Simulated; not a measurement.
# One structure in several materials: (0001) film, 6 layers, bare

Level of theory: PBE (plane waves to 420 eV, PAW).

Model cells with vacuum, each cut from its own PBE crystal and relaxed in the symmetry of the start; in-plane lattice held, smallest surface cell. Spin was allowed only where a name says so.

Spin-orbit coupling is left out.

```json
[
 {"material": "Be (hcp)", "work function (eV)": "[?]"},
 {"material": "Zr (hcp)", "work function (eV)": "[?]"},
 {"material": "Mg (hcp)", "work function (eV)": "3.70"},
 {"material": "Sc (hcp)", "work function (eV)": "3.48"},
 {"material": "Os (hcp)", "work function (eV)": "5.33"},
 {"material": "Ti (hcp)", "work function (eV)": "4.39"},
 {"material": "Zn (hcp)", "work function (eV)": "4.09"}
]
```

Q: Complete the blanks.

A: 
- Be (hcp), work function (eV): 5.30
- Zr (hcp), work function (eV): 4.17
